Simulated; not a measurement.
The reference is SnS$_{2}$ in the CdI2 type structure (space group P-3m1, No. 164; a = 3.669 Å, c = 5.806 Å; layered, stacked along the Cartesian z axis). Axes: x lies along a and z along c of the hexagonal cell.

Method: Kohn–Sham DFT with the PBE-D3(BJ) functional, run with PAW and 420 eV plane waves, no spin-orbit coupling.

For the base:

Smallest direct gap: 1.70 eV
Band gap: 1.27 eV
Pressure: 0.00 GPa

Perturbation: the cell is compressed by 1.62 % along y with no lateral relaxation, atoms relaxed at fixed cell.

Q: Estimate the effect on the smallest direct gap.

A: The smallest direct gap rises by 0.16 eV, from 1.70 eV to 1.86 eV.

Q: What happens to the band gap?

A: The band gap falls by 0.04 eV (1.27 eV → 1.23 eV).

Q: Estimate the effect on the energy relative to the base.

A: The energy increases by 2.4 meV/atom.

Q: What does the calculation give for the pressure after the change?

A: The pressure (mean of the normal stresses, compression positive) goes from zero to 0.98 GPa.

The cells carry an imposed strain or load. Stability against distortions was not tested.
